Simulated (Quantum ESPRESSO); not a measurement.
**Worked example: self-consistent single point of CsLi2Br3 (Immm, 6 atoms in the cell) in Quantum ESPRESSO**

Method: PBEsol, PseudoDojo standard norm-conserving (PBESOL) pseudopotentials (plane waves; Quantum ESPRESSO).

Input:

```fortran
&control
  calculation = 'scf'
  prefix = 'CsLi2Br3'
  outdir = './tmp/'
  pseudo_dir = './'
  tprnfor = .true.
  tstress = .true.
/
&system
  ibrav = 0
  nat = 6
  ntyp = 3
  ecutwfc = 75
  occupations = 'fixed'
  nbnd = 22
/
&electrons
  conv_thr = 1.0d-10
  mixing_beta = 0.4
/
ATOMIC_SPECIES
Cs   132.9055  Cs.upf
Li     6.9400  Li.upf
Br    79.9040  Br.upf
ATOMIC_POSITIONS angstrom
Cs    2.3096730000    0.0000000000    0.0000000000
Li    2.3096730000    0.0000000000    4.0436836682
Li    0.0000000000    2.7953200000    2.5067013318
Br    0.0000000000    0.0000000000   10.2066788993
Br    0.0000000000    0.0000000000    2.8940911007
Br    0.0000000000    2.7953200000    0.0000000000
K_POINTS automatic
5 5 5  0 0 0
CELL_PARAMETERS angstrom
  -2.3096730000     2.7953200000     6.5503850000
   2.3096730000    -2.7953200000     6.5503850000
   2.3096730000     2.7953200000    -6.5503850000
```

Output, abridged:

```
     Message from routine setup:
     using ibrav=0 with symmetry is DISCOURAGED, use correct ibrav instead
     G-vector sticks info
     --------------------
     sticks:   dense  smooth     PW     G-vecs:    dense   smooth      PW
     Sum        4037    4037   1157               100053   100053   15439

     bravais-lattice index     =            0
     lattice parameter (alat)  =      14.1485  a.u.
     unit-cell volume          =    1141.5776 (a.u.)^3
     number of atoms/cell      =            6
     number of atomic types    =            3
     number of electrons       =        36.00
     number of Kohn-Sham states=           22
     kinetic-energy cutoff     =      75.0000  Ry
     charge density cutoff     =     300.0000  Ry
     scf convergence threshold =      1.0E-10
     mixing beta               =       0.4000
     number of iterations used =            8  plain     mixing
     Exchange-correlation= PBESOL
                           (   1   4  10   8   0   0   0)

     crystal axes: (cart. coord. in units of alat)
               a(1) = (  -0.308489   0.373354   0.874895 )
               a(2) = (   0.308489  -0.373354   0.874895 )
               a(3) = (   0.308489   0.373354  -0.874895 )

     reciprocal axes: (cart. coord. in units 2 pi/alat)
               b(1) = (  0.000000  1.339212  0.571497 )
               b(2) = (  1.620803  0.000000  0.571497 )
               b(3) = (  1.620803  1.339212  0.000000 )

     ./Cs.upf
     Pseudo is Norm-conserving + core correction, Zval =  9.0
     Using radial grid of 2384 points,  8 beta functions with:

     ./Li.upf
     Pseudo is Norm-conserving, Zval =  3.0
     Using radial grid of 1944 points,  4 beta functions with:

     ./Br.upf
     Pseudo is Norm-conserving + core correction, Zval =  7.0
     Using radial grid of 1098 points,  6 beta functions with:

     atomic species   valence    mass     pseudopotential
     Cs                9.00   132.90550     Cs( 1.00)
     Li                3.00     6.94000     Li( 1.00)
     Br                7.00    79.90400     Br( 1.00)

      8 Sym. Ops., with inversion, found

   Cartesian axes

     site n.     atom                  positions (alat units)
         1        Cs     tau(   1) = (   0.3084890   0.0000000   0.0000000  )
         2        Li     tau(   2) = (   0.3084890   0.0000000   0.5400902  )
         3        Li     tau(   3) = (   0.0000000   0.3733539   0.3348049  )
         4        Br     tau(   4) = (   0.0000000   0.0000000   1.3632440  )
         5        Br     tau(   5) = (   0.0000000   0.0000000   0.3865461  )
         6        Br     tau(   6) = (   0.0000000   0.3733539   0.0000000  )

     number of k points=    27
                       cart. coord. in units 2pi/alat
        k(    1) = (   0.0000000   0.0000000   0.0000000), wk =   0.0160000
        k(    2) = (   0.3241607   0.2678424   0.0000000), wk =   0.0640000
        k(    3) = (   0.6483214   0.5356848   0.0000000), wk =   0.0640000
   [... 24 lines left out ...]

     Dense  grid:   100053 G-vectors     FFT dimensions: (  80,  80,  80)

     Initial potential from superposition of free atoms

     starting charge      35.9539, renormalised to      36.0000

     Self-consistent Calculation

     iteration #  1     ecut=    75.00 Ry     beta= 0.40
     Davidson diagonalization with overlap
     ethr =  1.00E-02,  avg # of iterations =  6.6

     Threshold (ethr) on eigenvalues was too large:
     Diagonalizing with lowered threshold

     Davidson diagonalization with overlap
     ethr =  2.07E-04,  avg # of iterations =  5.9

     total energy              =    -170.36700797 Ry
     estimated scf accuracy    <       0.07005970 Ry

     iteration #  2     ecut=    75.00 Ry     beta= 0.40
     Davidson diagonalization with overlap
     ethr =  1.95E-04,  avg # of iterations =  2.2

     total energy              =    -170.37381759 Ry
     estimated scf accuracy    <       0.00835387 Ry

     iteration #  3     ecut=    75.00 Ry     beta= 0.40
     Davidson diagonalization with overlap
     ethr =  2.32E-05,  avg # of iterations =  8.2

     total energy              =    -170.37510296 Ry
     estimated scf accuracy    <       0.00127899 Ry

   [... 5 blocks of this kind left out ...]

     iteration #  9     ecut=    75.00 Ry     beta= 0.40
     Davidson diagonalization with overlap
     ethr =  1.05E-11,  avg # of iterations =  4.5

     total energy              =    -170.37532650 Ry
     estimated scf accuracy    <          5.9E-10 Ry

     iteration # 10     ecut=    75.00 Ry     beta= 0.40
     Davidson diagonalization with overlap
     ethr =  1.63E-12,  avg # of iterations =  3.3

     End of self-consistent calculation

          k = 0.0000 0.0000 0.0000 ( 12509 PWs)   bands (ev):

   -41.4608 -41.4601 -17.4174 -11.0782 -10.6357 -10.5443  -4.3467  -4.3065
    -4.1258  -0.2671   0.0742   0.2111   1.2321   1.2979   1.5155   1.6730
     1.7443   2.2581   6.5298   7.7103   8.1811   8.3379

          k = 0.3242 0.2678 0.0000 ( 12532 PWs)   bands (ev):

   -41.4607 -41.4602 -17.4073 -10.9930 -10.6437 -10.6311  -4.3359  -4.3018
    -4.1777  -0.3030   0.2558   0.6433   0.6960   1.0623   1.1661   1.5549
     1.6867   2.0584   7.5051   8.2845   8.9065   9.0972

   [... 25 blocks of this kind left out ...]

     highest occupied, lowest unoccupied level (ev):     2.2581    6.5298

!    total energy              =    -170.37532650 Ry
     estimated scf accuracy    <          2.3E-11 Ry

     The total energy is the sum of the following terms:
     one-electron contribution =     -28.61678381 Ry
     hartree contribution      =      24.23957582 Ry
     xc contribution           =     -51.30967622 Ry
     ewald contribution        =    -114.68844228 Ry

     convergence has been achieved in  10 iterations

     Forces acting on atoms (cartesian axes, Ry/au):

     atom    1 type  1   force =     0.00000000    0.00000000    0.00000000
     atom    2 type  2   force =     0.00000000    0.00000000   -0.00089443
     atom    3 type  2   force =     0.00000000    0.00000000    0.00089443
     atom    4 type  3   force =     0.00000000    0.00000000    0.00155452
     atom    5 type  3   force =     0.00000000    0.00000000   -0.00155452
     atom    6 type  3   force =     0.00000000    0.00000000    0.00000000

     Total force =     0.002536     Total SCF correction =     0.000001

          total   stress  (Ry/bohr**3)                   (kbar)     P=       -1.07
  -0.00000390  -0.00000000   0.00000000           -0.57       -0.00        0.00
   0.00000000  -0.00002293   0.00000000            0.00       -3.37        0.00
  -0.00000000  -0.00000000   0.00000500           -0.00       -0.00        0.74

   JOB DONE.
```

The run converged in 10 iterations.

The starting cell comes from a database of computed structures (which also holds hypothetical and non-ambient phases and stackings), without a prior relaxation at this level. Its lattice was rescaled by a random factor within 2.5 % of one.

Cost on one core of a shared machine: roughly 9 min.
